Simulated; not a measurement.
# BeF₂ (P3₁21, No. 152)

The numbers are results of r²SCAN+rVV10 (plane waves, PAW), not measurements.

Run with plane-wave cutoff 560 eV, 12×12×8 k mesh (along the axes of the cell as run), Fermi–Dirac smearing 0.01 eV, scalar-relativistic PAW data made under PBE.

Cell (relaxed at this level):

Space group P3₁21 (No. 152); a = 4.6181 Å, b = 4.6181 Å, c = 5.0937 Å, α = 90.00°, β = 90.00°, γ = 120.00°

```tsv
atom	site	symmetry	x	y	z
Be	3a	.2.	0.5418	0.5418	0.0000
F	6c	1	0.4093	0.2863	0.2286
```

| Property | Value |
|---|---|
| bulk modulus B0 | 28.4 GPa |
| band gap | 9.46 eV (indirect) |
| smallest direct gap on the k points sampled | 9.57 eV |

Note: the volume lies 7 % below that of the published cell; the bulk modulus comes from volumes at which shape and atoms were relaxed.

Static lattice: no zero-point or thermal effects.
